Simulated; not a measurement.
**Input and output of a self-consistent single point for Mg2Cu (Ibam, 6 atoms in the cell) (unnamed code)**

Level of theory: PBEsol, PAW files made with PBE (plane waves; the unnamed code).

Input as run:

Unnamed-code input:
```yaml
crystal:
  lattice:
    - [-3.19527000, 3.20147000, 2.59491500]
    - [3.19527000, -3.20147000, 2.59491500]
    - [3.19527000, 3.20147000, -2.59491500]
  atoms:
    - { symbol: Mg, position: [0.66795000, 0.83211000, 0.50006000] }
    - { symbol: Mg, position: [0.33205000, 0.16789000, 0.49994000] }
    - { symbol: Mg, position: [0.83205000, 0.33211000, 0.16416000] }
    - { symbol: Mg, position: [0.16795000, 0.66789000, 0.83584000] }
    - { symbol: Cu, position: [0.75000000, 0.75000000, 0.00000000] }
    - { symbol: Cu, position: [0.25000000, 0.25000000, 0.00000000] }
kpoints:
  mp_grid:
    grid: [5, 5, 5]
hamiltonian:
  xc: pbesol
  pseudopotentials:
    paw: { folder: ./paw }
    kind: paw
scf:
  occupations:
    method: fermi_dirac
    width: 0.1 eV
output:
  forces: true
  eigenvalues: true
  stress: true
```

Log, with long lists cut:

```
WARN basis.ecutwfc = 420 eV, the default
WARN dft: RAYON_NUM_THREADS=1 ignored (pool sized by the plan → 1); use --threads N
Pseudopotentials: kind: paw
Pseudopotential: Mg, paw, valence charge 10
Pseudopotential: Cu, paw, valence charge 19
Crystal: 6 atoms, lattice volume = 106.179 Å³
Basis set: ecut = 420 eV, 2073 PW (Γ), exchange–correlation on 72×72×72 points (8 copies of the dense FFT grid, shifted against one another)
Bands: 47, of which v1, the nominal top of the filled ones, is band 39 counted from 1 (38 counted from 0)
Symmetry: 8 space group operations
Space group: Ibam (ITA 72), of the structure as read, at distance tolerance 4.7e-5 Å
k-points: 27 of 125
PAW frozen core: Mg, regenerated for the run's functional, and the local potential with it
PAW frozen core: Cu, regenerated for the run's functional, and the local potential with it
Initial density: superposition of atomic densities (chi_scale 0.1, normalization cell, long waves kept (reshape's long-wave potential 0.00 eV rms))
Initial wavefunctions: pseudopotential atomic-orbital guess
Eigensolver: davidson
Functional: x = pbesol(κ = 0.804, μ = 0.12345679012345678), c = pbesol(β = 0.046)
SCF iter   1: F=—  HF=-20841.122545 eV  |F-HF|=—  |Δ(HF+E_count)|=         —  Δρ=5.41e-1  dr2=2.43e2  ethr=3.10e-3  ⟨swp⟩=7.5  Hψ=4845  notcnv=0
all-band conjugate gradients solve this SCF's bands
preconditioner: auto → Kerker (q_TF=auto, 2.592 Å⁻¹)
SCF iter   2: F=—  HF=-20829.909997 eV  |F-HF|=—  |Δ(HF+E_count)|=    1.12e1  Δρ=2.12e-1  dr2=4.12e1  ethr=3.10e-3  ⟨swp⟩=2.7  Hψ=2824  notcnv=0  defer=2
SCF iter   3: F=—  HF=-20827.285780 eV  |F-HF|=—  |Δ(HF+E_count)|=    2.62e0  Δρ=7.75e-2  dr2=7.15e0  ethr=3.10e-3  ⟨swp⟩=2.0  Hψ=2001  notcnv=0  defer=17
SCF iter   4: F=—  HF=-20826.675755 eV  |F-HF|=—  |Δ(HF+E_count)|=   6.10e-1  Δρ=3.69e-2  dr2=1.82e0  ethr=3.10e-3  ⟨swp⟩=2.0  Hψ=1654  notcnv=0  defer=24
SCF iter   5: F=—  HF=-20826.467365 eV  |F-HF|=—  |Δ(HF+E_count)|=   2.08e-1  Δρ=1.89e-2  dr2=5.00e-1  ethr=2.33e-3  ⟨swp⟩=2.0  Hψ=1416  notcnv=0  defer=24
SCF iter   6: F=—  HF=-20826.384649 eV  |F-HF|=—  |Δ(HF+E_count)|=   8.27e-2  Δρ=6.87e-3  dr2=5.06e-2  ethr=6.41e-4  ⟨swp⟩=2.2  Hψ=1663  notcnv=0  defer=24
SCF iter   7: F=—  HF=-20826.381125 eV  |F-HF|=—  |Δ(HF+E_count)|=   3.52e-3  Δρ=1.07e-3  dr2=7.48e-4  ethr=6.48e-5  ⟨swp⟩=2.0  Hψ=1731  notcnv=0  defer=24
SCF iter   8: F=—  HF=-20826.381252 eV  |F-HF|=—  |Δ(HF+E_count)|=   1.27e-4  Δρ=7.85e-4  dr2=5.20e-4  ethr=9.59e-7  ⟨swp⟩=3.0  Hψ=2461  notcnv=0  defer=24
SCF iter   9: F=—  HF=-20826.381206 eV  |F-HF|=—  |Δ(HF+E_count)|=   4.69e-5  Δρ=4.22e-4  dr2=1.60e-4  ethr=6.66e-7  ⟨swp⟩=1.0  Hψ=1245  notcnv=0  defer=24
SCF iter  10: F=—  HF=-20826.381183 eV  |F-HF|=—  |Δ(HF+E_count)|=   2.26e-5  Δρ=8.55e-5  dr2=6.80e-6  ethr=2.05e-7  ⟨swp⟩=2.0  Hψ=1373  notcnv=0  defer=24
SCF iter  11: F=—  HF=-20826.381205 eV  |F-HF|=—  |Δ(HF+E_count)|=   2.16e-5  Δρ=1.18e-5  dr2=1.16e-7  ethr=8.72e-9  ⟨swp⟩=2.0  Hψ=1656  notcnv=0  defer=24
SCF iter  12: F=-20826.381205 eV  HF=-20826.381205 eV  |F-HF|=3.97e-9  |Δ(HF+E_count)|=   2.72e-8  Δρ=1.43e-6  dr2=1.72e-9  ethr=1.28e-10  ⟨swp⟩=9.0  Hψ=5020  notcnv=0
the search or the solves at the SCF's close seem to have found levels that the self-consistency loop had missed (the run counts 2) …
SCF 1 converged in 12 iterations: F = -20826.381205 eV  dr2 = 1.72e-9
SCF converged after 12 iterations
Free energy (F): -20826.381205 eV
Harris-Foulkes:  -20826.381205 eV  (|F-HF|=3.97e-9)
Internal energy: -20826.319130 eV  (E = F + TS)
E sigma→0 (E₀):  -20826.350167 eV
Entropy (-TS):   -0.062074 eV (-10.346 meV/atom)
Fermi energy:    8.508770 eV
--- Per-component energies (eV) ---
  E_band       = -2341.439183
  E_kinetic    = 806.160560
  E_local      = -18492.997248  (includes V_loc(G=0)·N_el)
  E_nonlocal   = 2563.112136
  E_hartree    = 7372.710658
  E_xc         = -242.165942
  E_vxc        = -313.905583  (∫ρ·V_xc dr)
  E_paw        = -4716.559847  (= ΣΔE_a)
  E_vpaw       = -1649.228181  (= ΣTr[D̂ρ^β])
  E_aug_tail   = 0.001308  (compensation charges beyond the density's cutoff)
  E_ewald      = -8117.228610
  E_core_change = 0.647855  (= ΣΔE_core)
  E_smearing   = -0.062074  (= −TS)
  E_closure    = -0.000000  (closes the sum)
  Σ components = -20826.381205   (vs F -20826.381205, Δ=0.00e0)
--- Forces (eV/Å), atoms counted from 1 ---
  atom   1  Mg    -0.03811601     0.04337027     0.00000000
  atom   2  Mg     0.03811601    -0.04337027    -0.00000000
  atom   3  Mg    -0.03811601    -0.04337027     0.00000000
  atom   4  Mg     0.03811601     0.04337027     0.00000000
  atom   5  Cu     0.00000000     0.00000000     0.00000000
  atom   6  Cu    -0.00000000    -0.00000000     0.00000000
  max |Σ_I F_I| component: 6.94e-18 eV/Å
--- Stress (GPa, compression-positive) ---
        0.060810       0.000000       0.000000
        0.000000       0.084501      -0.000000
        0.000000      -0.000000      -0.735103
  P = ⅓ Tr σ = -0.1966 GPa (-1.966 kbar)
  The stress holds the Pulay correction. Without it, at fixed plane waves, as pw.x and ABINIT print it: P = -0.2234 GPa
--- Band table (eV; the first three rows and the last of 27) ---
  k-point 0: bands = ["-104.1480", "-104.1441", "-66.7747", "-66.7730", "-66.7703", "-66.7703", "-61.6796", "-61.6791", "-61.6755", "-61.6751", "-61.6592", "-61.6123", "-33.7542", "-33.7502", "-33.7353", "-33.7352", "-33.7318", "-33.7317", [...]
  k-point 1: bands = ["-104.1480", "-104.1441", "-66.7745", "-66.7730", "-66.7706", "-66.7703", "-61.6796", "-61.6791", "-61.6755", "-61.6751", "-61.6592", "-61.6123", "-33.7528", "-33.7503", "-33.7362", "-33.7353", "-33.7329", "-33.7317", [...]
  k-point 2: bands = ["-104.1479", "-104.1441", "-66.7740", "-66.7729", "-66.7711", "-66.7703", "-61.6795", "-61.6791", "-61.6755", "-61.6751", "-61.6592", "-61.6123", "-33.7526", "-33.7466", "-33.7375", "-33.7363", "-33.7354", "-33.7315", [...]
  k-point 26: bands = ["-104.1479", "-104.1442", "-66.7731", "-66.7729", "-66.7712", "-66.7711", "-61.6795", "-61.6791", "-61.6755", "-61.6751", "-61.6592", "-61.6123", "-33.7520", "-33.7429", "-33.7423", "-33.7369", "-33.7352", "-33.7312", [...]
```

The run converged in 12 iterations.

The starting cell comes from a database of computed structures (which also holds hypothetical and non-ambient phases and stackings), without a prior relaxation at this level. Spin polarisation is off. The unnamed code's pressure includes its estimate of the finite-basis (Pulay) stress.
